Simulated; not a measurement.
Consider this model of amorphous Si$_{30}$N$_{44}$Ge$_{3}$. The frame is taken from the quench, at a set temperature of 300 K (mean kinetic temperature of the stretch 339 K), run with the CHGNet potential and a short-range wall. N atoms were pushed apart under 1.9 Å during the dynamics, to hinder bonds among them. The volume is set by the preparation, not predicted. It is a model cell: composition and starting density were chosen by hand, and all elements were melted together. Levels lie close to the Fermi energy in this frame, and no moments were tried. The stretch lasted under a few ps.

```
Ge3N44Si30
1.0
    9.59598     0.00000     0.00000
    0.00000     9.59598     0.00000
    0.00000     0.00000     9.59598
Si N Ge
30 44 3
Direct
  0.26038   0.54038   0.63510
  0.99922   0.62297   0.69163
  0.56372   0.94905   0.19696
  0.85492   0.19052   0.83834
  0.09369   0.58502   0.17631
  0.11410   0.02077   0.90431
  0.56835   0.75535   0.00831
  0.15965   0.37707   0.37326
  0.90658   0.33716   0.53436
  0.21016   0.86526   0.65931
  0.72857   0.57381   0.52601
  0.74387   0.17446   0.12117
  0.90021   0.77941   0.99354
  0.54037   0.23356   0.93790
  0.41358   0.47120   0.13880
  0.68233   0.39079   0.31140
  0.15882   0.12940   0.42996
  0.41135   0.94290   0.90189
  0.04878   0.02218   0.15832
  0.44113   0.37877   0.47165
  0.85339   0.68963   0.25062
  0.70199   0.86477   0.47107
  0.00891   0.84811   0.41383
  0.31328   0.19705   0.14356
  0.50085   0.74978   0.68223
  0.69727   0.17664   0.56557
  0.32710   0.18060   0.71821
  0.94214   0.32020   0.12441
  0.88457   0.91883   0.69629
  0.50983   0.44817   0.71029
  0.59723   0.38566   0.84811
  0.37291   0.34187   0.66504
  0.71749   0.16082   0.94721
  0.39120   0.85481   0.59175
  0.17244   0.17799   0.80481
  0.26722   0.07297   0.56013
  0.89143   0.51165   0.58003
  0.40685   0.59947   0.71741
  0.74820   0.99694   0.58547
  0.25083   0.23069   0.30692
  0.81671   0.25108   0.67473
  0.11602   0.49460   0.75853
  0.77296   0.27805   0.41886
  0.01085   0.90920   0.02842
  0.56288   0.89981   0.36428
  0.53630   0.81966   0.84278
  0.40845   0.31342   0.04765
  0.19531   0.08284   0.06799
  0.15321   0.69662   0.62716
  0.53327   0.59089   0.05629
  0.74846   0.56455   0.34017
  0.44204   0.11046   0.84437
  0.65922   0.72723   0.57900
  0.58553   0.11694   0.17287
  0.26314   0.54129   0.16126
  0.45705   0.88502   0.06852
  0.03460   0.42105   0.23682
  0.24050   0.91117   0.83364
  0.03899   0.70016   0.31640
  0.50117   0.41597   0.29630
  0.94769   0.63438   0.07603
  0.91571   0.14661   0.15460
  0.27713   0.47924   0.46014
  0.90223   0.75350   0.79309
  0.09094   0.98926   0.33219
  0.59324   0.46363   0.55532
  0.94270   0.32747   0.93990
  0.52711   0.18018   0.51153
  0.76092   0.35848   0.14089
  0.94312   0.04255   0.80771
  0.02937   0.90905   0.58641
  0.05673   0.26309   0.47779
  0.73834   0.79977   0.08958
  0.83572   0.83199   0.36338
  0.10965   0.35014   0.86009
  0.44252   0.00762   0.49039
  0.69205   0.50261   0.97637
```

These are PBE, scalar-relativistic without spin-orbit coupling (plane waves to 420 eV, PAW) values and carry that method's errors. Sampling: the zone centre alone; Fermi-Dirac width 0.02 eV; no spin polarisation. One k-point is coarse where levels lie close to the Fermi energy, as here: forces can move by some tenths of an eV/Å on a denser mesh.

**Question.** What static pressure (without the ions' kinetic part) does the frame have on this sampling and cutoff?

**Answer.** 12.4 kbar

**Question.** Which atoms bear the largest forces, and how large is the r.m.s. force component?

**Answer.** Si13 (3.08 eV/Å along [-0.46, 0.22, -0.86]), Si26 (2.82 eV/Å along [0.39, -0.28, -0.88]), Si15 (2.82 eV/Å along [0.85, 0.43, 0.31]), Si16 (2.73 eV/Å along [0.32, 0.83, -0.46]), Si17 (2.57 eV/Å along [-0.29, -0.93, -0.22]), Si11 (2.54 eV/Å along [-0.05, 0.04, -1.00]), N37 (2.53 eV/Å along [0.28, 0.81, 0.52]), Si5 (2.33 eV/Å along [0.33, 0.36, 0.87]). The r.m.s. component is 0.92 eV/Å.
